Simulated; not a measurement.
Here is the system:

End structure of a constructed model of the (000-1) surface of wurtzite ZnO, from a spin-polarised start, O-terminated, 2x2 Zn adatom at T1 (bottom of the slab: 2 H on 4 bottom sites):

```xyz
43
Lattice="6.5590 0.0000 0.0000 -3.2795 5.6802 0.0000 0.0000 0.0000 31.0000" Properties=species:S:1:pos:R:3 pbc="T T T"
Zn     1.6810     0.9229     9.4119
Zn     4.8977     0.9591    10.0120
Zn    -0.0215     3.7993    10.0120
Zn     3.3207     3.7630     9.4117
O      0.0197     1.8820    10.2868
O      3.2613     1.9040    10.3250
O     -1.6580     4.7440    10.3250
O      1.6595     4.7221    10.2867
Zn     0.0000     1.8934    12.3380
Zn     3.2795     1.8934    12.3380
Zn    -1.6397     4.7335    12.3380
Zn     1.6397     4.7335    12.3380
O      1.6397     0.9467    12.9782
O      4.9192     0.9467    12.9782
O      0.0000     3.7868    12.9782
O      3.2795     3.7868    12.9782
Zn     1.6434     0.9446    14.9929
Zn     4.9159     0.9453    15.0131
Zn    -0.0005     3.7904    15.0131
Zn     3.2803     3.7863    14.9955
O      0.0003     1.8932    15.6044
O      3.2794     1.8930    15.6175
O     -1.6394     4.7339    15.6175
O      1.6398     4.7335    15.6167
Zn     0.0012     1.8927    17.6274
Zn     3.2788     1.9053    17.6499
Zn    -1.6504     4.7282    17.6499
Zn     1.6509     4.7271    17.6522
O      1.6333     0.9505    18.2365
O      4.9262     0.9507    18.2344
O      0.0001     3.7788    18.2344
O      3.2801     3.7865    18.2446
Zn     1.7195     0.9007    20.2743
Zn     4.8402     0.9010    20.2729
Zn     0.0001     3.8782    20.2729
Zn     3.2801     3.7865    20.3604
O      0.0001     1.8933    20.8444
O      3.2800     1.9033    20.7985
O     -1.6480     4.7281    20.7985
O      1.6488     4.7283    20.7965
H      1.6533     0.9389     7.8535
H      3.2933     3.7789     7.8533
Zn    -0.0006     1.8938    22.7130
```

Slab: 43 atoms, 14.8 Å thick at the start with caps and adatoms; k 4x4x1, smearing 0.025 eV, dipole-corrected; 8 atoms held, the rest relaxed; symmetry of the start imposed; spin-polarised from one start with parallel moments (other orders not tried), ending with about 1.2 μB a cell, a value that depends on the mesh; orders that need a larger cell were not tried, no spin-orbit, no U. The slab shows no gap over 0.04 eV on its mesh. In PBE it lies 0.33 eV a 1x1 cell over the lowest computed structure of the same composition (2x2 Zn adatom at T4).

Task: What work function of the top face does PBE give?

Result: 5.13 eV
